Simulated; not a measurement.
Starting geometry of a relaxation of a model of amorphous Al12Sb12Se36, as a machine-learned potential (CHGNet) left it. It is a model cell: composition and starting density were chosen by hand, and all elements were melted together.

```
AlSbSe3
1.0
   12.02727     0.00000     0.00000
    0.00000    12.02727     0.00000
    0.00000     0.00000    12.02727
Al Sb Se
12 12 36
Direct
  0.32453   0.55296   0.04051
  0.90600   0.24494   0.05431
  0.91336   0.57464   0.62725
  0.33619   0.41679   0.24873
  0.96638   0.29920   0.46208
  0.50745   0.75804   0.92511
  0.27051   0.78493   0.85065
  0.78485   0.20565   0.26438
  0.83063   0.49611   0.36358
  0.60300   0.60040   0.18155
  0.14607   0.89950   0.05078
  0.45855   0.28168   0.67788
  0.00487   0.59817   0.99696
  0.50991   0.23543   0.01035
  0.20432   0.43561   0.53426
  0.51200   0.63098   0.43737
  0.04524   0.15538   0.84497
  0.24176   0.05488   0.24903
  0.58983   0.98711   0.12298
  0.70430   0.76864   0.74903
  0.19727   0.74657   0.41770
  0.87511   0.99009   0.49102
  0.29651   0.06257   0.62832
  0.65794   0.10804   0.75244
  0.30449   0.35391   0.06130
  0.20991   0.59208   0.87686
  0.98254   0.20289   0.23480
  0.52560   0.56816   0.99570
  0.08595   0.68746   0.62947
  0.72342   0.31154   0.10622
  0.53128   0.12659   0.56945
  0.85450   0.93152   0.69908
  0.18834   0.09230   0.03563
  0.80076   0.59600   0.19288
  0.97414   0.76589   0.48129
  0.43870   0.77568   0.74103
  0.27937   0.23813   0.75853
  0.17067   0.94071   0.76645
  0.47111   0.14328   0.21903
  0.34068   0.82216   0.03814
  0.09408   0.88538   0.24471
  0.68971   0.82975   0.96120
  0.85599   0.09269   0.93149
  0.04829   0.11645   0.50592
  0.98845   0.38918   0.64388
  0.74794   0.60588   0.51164
  0.53034   0.45040   0.30002
  0.83503   0.60040   0.81492
  0.54359   0.76905   0.27520
  0.99438   0.80844   0.95857
  0.41955   0.46635   0.59742
  0.33048   0.91750   0.43231
  0.76467   0.31125   0.43356
  0.02878   0.46630   0.36116
  0.26953   0.60523   0.22717
  0.01970   0.35855   0.93695
  0.74454   0.00766   0.28116
  0.27747   0.28790   0.39205
  0.49125   0.04718   0.89550
  0.61766   0.32246   0.79560
```

These are PBE-D3(BJ), scalar-relativistic without spin-orbit coupling, PAW (unnamed code default set, large-core Se) (plane waves to 420 eV) values and carry that method's errors. Sampling: one k-point at (1/4, 1/4, 1/4); Fermi-Dirac width 0.05 eV; no spin polarisation. The cell may change its volume and shape.

Cut-offs for bonds: Al-Al 2.90 Å, Al-Sb 3.12 Å, Al-Se 2.80 Å, Sb-Sb 3.34 Å, Sb-Se 3.08 Å, Se-Se 2.76 Å.

Task: What does the relaxation do?

Result: The energy falls by 105 meV/atom in 36 steps, and the largest force component goes from 1.11 to 0.025 eV/Å. The run converged. The volume changes by -6.3 %, to 1630.0 Å³ (the energy change holds a step of up to some meV/atom where a fresh plane-wave basis is taken at the new cell). Stress components of up to 0.0 GPa stay. Mean coordination at one set of cut-offs (metal atoms count anions alone where O, N, F or Cl are present): Al 4.00 to 4.33, Sb 3.92 to 3.75, Se 2.69 to 2.69.

Task: How do the atoms move (Å, apart from the cell's own change and a common shift)?

Result: 
```json
[
 {"atom": "Sb21", "dx": "1.10", "dy": "0.24", "dz": "-1.01"},
 {"atom": "Se57", "dx": "-0.78", "dy": "0.36", "dz": "1.19"},
 {"atom": "Se35", "dx": "1.37", "dy": "-0.15", "dz": "-0.53"},
 {"atom": "Sb22", "dx": "0.11", "dy": "-0.97", "dz": "-0.66"},
 {"atom": "Sb18", "dx": "-0.87", "dy": "0.37", "dz": "0.61"},
 {"atom": "Al3", "dx": "0.61", "dy": "-0.40", "dz": "-0.48"},
 {"atom": "Se55", "dx": "-0.81", "dy": "-0.17", "dz": "-0.24"},
 {"atom": "Sb24", "dx": "0.26", "dy": "-0.45", "dz": "0.69"},
 {"atom": "Sb15", "dx": "0.46", "dy": "-0.09", "dz": "0.72"},
 {"atom": "Se51", "dx": "0.61", "dy": "0.34", "dz": "0.48"},
 {"atom": "Se30", "dx": "-0.78", "dy": "-0.13", "dz": "0.27"},
 {"atom": "Se42", "dx": "0.39", "dy": "-0.35", "dz": "-0.64"},
 {"atom": "Se50", "dx": "0.36", "dy": "0.20", "dz": "-0.72"},
 {"atom": "Se46", "dx": "0.60", "dy": "0.46", "dz": "-0.26"},
 {"atom": "Se43", "dx": "-0.04", "dy": "-0.31", "dz": "0.73"},
 {"atom": "Se60", "dx": "0.56", "dy": "-0.37", "dz": "0.35"},
 {"atom": "Se39", "dx": "-0.45", "dy": "-0.56", "dz": "-0.22"},
 {"atom": "Se48", "dx": "0.25", "dy": "-0.41", "dz": "-0.56"},
 {"atom": "Al2", "dx": "-0.70", "dy": "0.09", "dz": "0.09"},
 {"atom": "Sb14", "dx": "-0.68", "dy": "-0.16", "dz": "0.08"},
 {"atom": "Se32", "dx": "0.20", "dy": "-0.30", "dz": "-0.59"},
 {"atom": "Sb20", "dx": "0.20", "dy": "-0.30", "dz": "-0.55"},
 {"atom": "Se59", "dx": "0.14", "dy": "-0.50", "dz": "0.40"},
 {"atom": "Se52", "dx": "0.11", "dy": "0.65", "dz": "-0.04"},
 {"atom": "Se47", "dx": "-0.11", "dy": "0.57", "dz": "0.28"},
 {"atom": "Se45", "dx": "0.21", "dy": "-0.56", "dz": "0.14"},
 {"atom": "Al8", "dx": "-0.43", "dy": "0.09", "dz": "0.43"},
 {"atom": "Se37", "dx": "0.33", "dy": "0.50", "dz": "0.09"},
 {"atom": "Al12", "dx": "0.53", "dy": "0.11", "dz": "0.21"},
 {"atom": "Se29", "dx": "0.52", "dy": "-0.20", "dz": "-0.10"},
 {"atom": "Sb13", "dx": "-0.20", "dy": "0.08", "dz": "-0.52"},
 {"atom": "Sb19", "dx": "0.34", "dy": "-0.02", "dz": "0.44"},
 {"atom": "Se31", "dx": "-0.07", "dy": "-0.13", "dz": "0.52"},
 {"atom": "Sb16", "dx": "-0.18", "dy": "0.29", "dz": "0.42"},
 {"atom": "Al7", "dx": "-0.41", "dy": "-0.07", "dz": "-0.33"},
 {"atom": "Se27", "dx": "-0.44", "dy": "0.29", "dz": "0.07"},
 {"atom": "Se56", "dx": "-0.46", "dy": "-0.03", "dz": "0.21"},
 {"atom": "Se54", "dx": "0.03", "dy": "0.07", "dz": "0.46"},
 {"atom": "Se41", "dx": "-0.33", "dy": "0.14", "dz": "-0.30"},
 {"atom": "Se44", "dx": "-0.14", "dy": "-0.34", "dz": "-0.28"},
 {"atom": "Se25", "dx": "-0.13", "dy": "0.16", "dz": "0.41"},
 {"atom": "Sb23", "dx": "-0.05", "dy": "0.35", "dz": "-0.25"},
 {"atom": "Al4", "dx": "-0.19", "dy": "0.22", "dz": "0.33"},
 {"atom": "Al6", "dx": "0.03", "dy": "0.34", "dz": "-0.25"},
 {"atom": "Se40", "dx": "-0.20", "dy": "-0.27", "dz": "-0.24"},
 {"atom": "Se38", "dx": "0.11", "dy": "0.32", "dz": "-0.24"},
 {"atom": "Se58", "dx": "0.17", "dy": "0.10", "dz": "0.36"},
 {"atom": "Se49", "dx": "0.07", "dy": "0.22", "dz": "-0.33"},
 {"atom": "Se53", "dx": "-0.20", "dy": "0.25", "dz": "0.23"},
 {"atom": "Se34", "dx": "0.06", "dy": "-0.26", "dz": "-0.28"},
 {"atom": "Se26", "dx": "-0.20", "dy": "-0.28", "dz": "-0.16"},
 {"atom": "Sb17", "dx": "-0.26", "dy": "0.05", "dz": "0.26"},
 {"atom": "Al1", "dx": "-0.19", "dy": "0.30", "dz": "0.01"},
 {"atom": "Se36", "dx": "-0.23", "dy": "-0.08", "dz": "-0.16"},
 {"atom": "Se33", "dx": "0.03", "dy": "0.20", "dz": "-0.19"},
 {"atom": "Al10", "dx": "0.01", "dy": "0.18", "dz": "-0.16"},
 {"atom": "Se28", "dx": "-0.15", "dy": "0.17", "dz": "-0.06"},
 {"atom": "Al11", "dx": "0.02", "dy": "0.14", "dz": "-0.13"},
 {"atom": "Al9", "dx": "-0.03", "dy": "0.14", "dz": "-0.08"},
 {"atom": "Al5", "dx": "-0.07", "dy": "-0.11", "dz": "0.09"}
]
```
